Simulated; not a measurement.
A geometry from early in the relaxation of the (100) surface of fcc Ir, one row in 4 of the top plane missing (bottom of the slab: a bare face, its two planes held).

```xyz
23
Lattice="2.7372 0.0000 0.0000 0.0000 10.9488 0.0000 0.0000 0.0000 26.0000" Properties=species:S:1:pos:R:3 pbc="T T T"
Ir     1.3686     1.3686     8.1613
Ir     1.3686     4.1058     8.1613
Ir     1.3686     6.8430     8.1613
Ir     1.3686     9.5802     8.1613
Ir     0.0000     2.7372    10.0968
Ir     0.0000     5.4744    10.0968
Ir     0.0000     8.2116    10.0968
Ir     0.0000     0.0000    10.0968
Ir     1.3686     4.1058    12.0322
Ir     1.3686     6.8430    12.0322
Ir     1.3686     9.5802    12.0322
Ir     1.3686     1.3686    12.0322
Ir     0.0000     5.4744    13.9678
Ir     0.0000     8.2116    13.9678
Ir     0.0000     0.0000    13.9678
Ir     0.0000     2.7372    13.9678
Ir     1.3686     6.8430    15.9032
Ir     1.3686     9.5802    15.9032
Ir     1.3686     1.3686    15.9032
Ir     1.3686     4.1058    15.9032
Ir     0.0000     0.0000    17.8387
Ir     0.0000     2.7372    17.8387
Ir     0.0000     5.4744    17.8387
```

Model: 23-atom slab, 9.7 Å thick at the start (thin: gaps and levels are the slab's own), 14x4x1 mesh, Fermi-Dirac 0.1 eV, dipole correction, one frame; held to the start's symmetry, so lower structures may exist; no spin, no spin-orbit, no U.

Problem. Which of the free atoms feel forces over three tenths of the largest with PBE, and what are they? Held atoms (counted from 1): 1, 2, 3, 4, 5, 6, 7, 8.

Solution. 

```
atom  Fx (eV/Å)     Fy     Fz
----  ---------  -----  -----
Ir21       0.00   0.56  -1.37
Ir23       0.00  -0.56  -1.37
Ir22       0.00   0.00  -1.08
Ir14       0.00   0.00   0.83
Ir19       0.00  -0.15   0.68
Ir20       0.00   0.15   0.68
Ir16       0.00   0.00   0.57
Ir17       0.00   0.12   0.55
Ir18       0.00  -0.12   0.55
```
